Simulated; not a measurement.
# Predicting one run from its neighbours: the energy of slabs against their depth, the (110) slab of BP (cut from a parent of space group no. 216; 16 atoms in the cell)

```
CELL_PARAMETERS angstrom
      4.56270     0.00000     0.00000
      0.00000     3.22632     0.00000
      0.00000     0.00000    25.29210
ATOMIC_POSITIONS crystal
  B  0.00000 0.75000 0.34054
  B  0.50000 0.25000 0.27677
  B  0.00000 0.75000 0.46811
  B  0.50000 0.25000 0.40433
  B  0.00000 0.75000 0.59567
  B  0.50000 0.25000 0.53189
  B  0.00000 0.75000 0.72323
  B  0.50000 0.25000 0.65945
  P  0.25000 0.75000 0.27677
  P  0.75000 0.25000 0.34054
  P  0.25000 0.75000 0.40433
  P  0.75000 0.25000 0.46811
  P  0.25000 0.75000 0.53189
  P  0.75000 0.25000 0.59567
  P  0.25000 0.75000 0.65945
  P  0.75000 0.25000 0.72323
```
(The smallest cell of the table.)

Method: PBE (plane waves, PAW).

Base settings: basis.ecutwfc = 420 eV; kpoints.mp_grid.grid = 5 7 1; hamiltonian.xc = pbe; hamiltonian.pseudopotentials = {kind: paw} (the program's default PAW files); scf.occupations.method = fermi_dirac; scf.occupations.width = 0.05 eV.

The starting cell has typed, rounded lattice constants, without a prior relaxation at this level. The slab is cut from that crystal, and its faces are unrelaxed. Its lattice was rescaled by up to half a per cent. Spin polarisation is off, though cut faces can carry moments. Forces in the cell shown exceed 1 eV/Å.

Deep slabs follow E = 2Aγ + N·e, so a straight line through E against N gives the surface energy without a separate bulk run; a round N·e is taken off to keep the numbers short. The area A is 14.721 Å².

| atoms N | E − N·(-456.080 eV) (eV) |
|---|---|
| 16 | 2.8670 |
| 20 | ? |
| 24 | 1.7258 |
| 28 | 1.1551 |
| 36 | 0.0145 |

Task: Fit the line to the 4 rows given and predict the withheld one.

Result: Means: x̄ = 26.000, ȳ = 1.4406. Σ(x − x̄)(y − ȳ) = -29.67 and Σ(x − x̄)² = 208.0, so b = -0.1426 and a = ȳ − b·x̄ = 5.1482; γ = a/2A = 2.802 J/m² (unrelaxed) and e = -456.2226 eV per atom. The largest residual of the fitted rows is 0.00040. At x = 20 the line gives 2.2962 eV. The run gave 2.2966 eV, a miss of 0.0004 eV. The table is a window of a longer ladder. The rows were chosen because the form fits them, the withheld one included, so this shows the method and is no test of the form.

Left out of this page: 2 runs of the series outside the window shown, repeating another row's setting, or not comparable.

Keys are those of the program.
